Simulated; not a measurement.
Start of a relaxation of zinc blende ZnS, (110) cell, strained to BeTe (held in plane at the lattice of BeTe):

```
CELL_PARAMETERS angstrom
      4.00514     0.00000     0.00000
      0.00000     5.66318     0.00000
      0.00000     0.00000     3.75252
ATOMIC_POSITIONS crystal
  Zn 0.00000 0.00000 0.00000
  S  0.50000 0.25000 0.00000
  Zn 0.50000 0.50000 0.50000
  S  0.00000 0.75000 0.50000
```

These are PBE (plane waves to 420 eV, PAW) values and carry that method's errors. Scalar-relativistic, without spin–orbit coupling. Its k-point mesh 8×6×8, Fermi–Dirac width 0.01 eV.

Held fixed: cell quantities a, b, angles; free forces relaxed under 0.01 eV/Å.

### Question
What does it relax into, and how much energy is released?

### Answer
The energy falls by 0.010 eV, and the end has space group Imm2, which the start had and the run cannot lower.

```
CELL_PARAMETERS angstrom
      4.00514     0.00000     0.00000
      0.00000     5.66318     0.00000
      0.00000     0.00000     3.75555
ATOMIC_POSITIONS crystal
  Zn 0.00000 0.00415 0.00000
  S  0.50000 0.24585 0.00000
  Zn 0.50000 0.50415 0.50000
  S  0.00000 0.74585 0.50000
```
